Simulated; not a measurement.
Cost and result by functional for the adsorption energy of OH on the 1x1 (100) surface of rock-salt TiC (cut with top plane C + Ti), one in a 2x2 cell, started at the site 'top Ti', in the program (plane waves, PAW). Single points on the PBE structure, on one kind of machine; costs are rough ratios of the slab run's core time (references not counted) to the cheapest single point. r2SCAN's cost holds its higher cutoff (500 against 420 eV). Differences are taken against r2SCAN for comparison alone: no measured value is at hand, so the table doesn't rank accuracy.

Set-up: 34 atoms, 6.6 Å thick at the start under the adsorbate (thin: gaps and levels are the slab's own); mesh 5x5x1; 0.1 eV smearing; dipole correction on; 16 atoms held, the rest relaxed; held to the start's symmetry, so lower structures may exist; spin-polarised, no spin-orbit, no U, no dispersion correction. The starting moment vanished. At the end it is bonded to Ti. In PBE it is, or lies within 0.03 eV of, the lowest of the starts that converged. These notes are the PBE run's. r2SCAN: The program's check for a lower electronic state was not made. Adsorption energies are against H2O(g) − ½ H2(g). A negative adsorption energy means that the adsorbate is more stable on the surface than in its reference.

```
functional                     relative cost  adsorption energy (eV)  less r2SCAN (eV)
-----------------------------  -------------  ----------------------  ----------------
RPBE                                       1                    0.65              0.24
r2SCAN                                     2                    0.41              0.00
PBE (the relaxed run's value)              –                    0.57              0.16
```

The values span 0.24 eV, while the single points' costs differ by a factor of roughly 2. Differences are of unrounded values.

The program is a code for electronic structure.
